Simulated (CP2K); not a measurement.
CP2K 2026.2, DFT, PBE, Gaussian and plane waves, DZVP-MOLOPT bases, GTH-PBE potentials: WSe2 sheet, 3x3, atoms displaced (W9Se18), 27 atoms. Basis and mesh were picked for this test and aren't claimed converged.

| Property | Value |
|---|---|
| cell | 9.84, 9.84, 23.34 Å; 90, 90, 120° |
| distance to the nearest atom | 2.44 to 2.53 Å |
| SCF method | diagonalisation with mixing (no OT or OUTER_SCF section) |
| task | scf |
| basis | W=DZVP-MOLOPT-SR-GTH-q14 Se=DZVP-MOLOPT-SR-GTH-q6 |
| GLOBAL/RUN_TYPE | ENERGY_FORCE |
| GLOBAL/PRINT_LEVEL | LOW |
| QS/METHOD | GPW |
| QS/EPS_DEFAULT | 1e-12 |
| MGRID/CUTOFF | 400 Ry |
| MGRID/REL_CUTOFF | 50 Ry |
| SCF/SCF_GUESS | ATOMIC |
| SCF/EPS_SCF | 1e-06 |
| SCF/MAX_SCF | 150 |
| SCF/DIAGONALIZATION/ALGORITHM | STANDARD |
| SCF/MIXING/METHOD | BROYDEN_MIXING |
| SCF/MIXING/ALPHA | 0.4 |
| SCF/MIXING/NBUFFER | 8 |
| KPOINTS/SCHEME | MONKHORST-PACK 2 2 1 |
| KPOINTS/GAMMA_CENTERED | T |
| GLOBAL/PREFERRED_DIAG_LIBRARY | ELPA (default) |
| SCF/MIXING/BETA | 0.5 (default) |
| MGRID/NGRIDS | 4 (default) |
| basis functions | 468 |

Machine: one whole node, AMD EPYC (Zen 5), 96 cores on 1 socket, no SMT, 12 L3 cache groups; 94 cores' worth of CPU time may be used.

Wall times, medians of two to five repeats, each run alone on the node (launch to exit). Processes are pinned to neighbouring cores unless said otherwise. The build: conda-forge: MPICH, OpenMP, OpenBLAS, FFTW, ScaLAPACK, ELPA, COSMA, DBCSR on BLAS; another build can shift the numbers. Scratch files lie in a memory file system.

Started as
```bash
OMP_NUM_THREADS=1 mpirun -np 64 cp2k.psmp -i run.inp
```
(64 ranks) it takes 17 s and 36 SCF steps.

Task: What happens to the run time with 4 ranks × 16 threads?

Result: About 20 s (2 runs within 2 %): 1.2× as long. The own time of broyden_mixing goes from 0.43 s to 2.1 s and that of mp_alltoall_z22v from 0.66 s to 2.3 s, while that of mp_alltoall_d11v falls from 3.7 s to 0.28 s: the net change is what is left of larger gains and losses. Change in the result: energy under 0.001 meV/atom, forces (largest component) under 0.001 meV/Å.
